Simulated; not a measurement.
Start from BN in the wurtzite structure (space group P6_3mc, No. 186; a = 2.555 Å, c = 4.225 Å).

One thing is altered: cell and atoms relaxed at a pressure of 0.9 GPa.

Computed with plane-wave PAW DFT at the PBE level (unnamed code 420 eV), spin-orbit coupling left out.

Base, band edges from the VBM (valence, conduction): K -5.37, 5.23; H -3.00, 9.26; M -2.09, 6.69; L -3.53, 6.57; A -1.16, 9.40; Γ 0.00, 8.35 eV.

Problem. Give the band edges at the high-symmetry points of the new zone, measured from its valence-band maximum.

Solution. 
| point | valence edge (eV) | conduction edge (eV) |
|---|---|---|
| Γ | 0.00 | 8.36 |
| M | -2.10 | 6.70 |
| K | -5.38 | 5.22 |
| A | -1.17 | 9.42 |
| L | -3.54 | 6.58 |
| H | -3.01 | 9.28 |

The gap is 5.22 eV, indirect, Γ → K.

Load acts through the strain it causes; cell and atoms are relaxed under it. Whether these cells are dynamically stable was not tested.
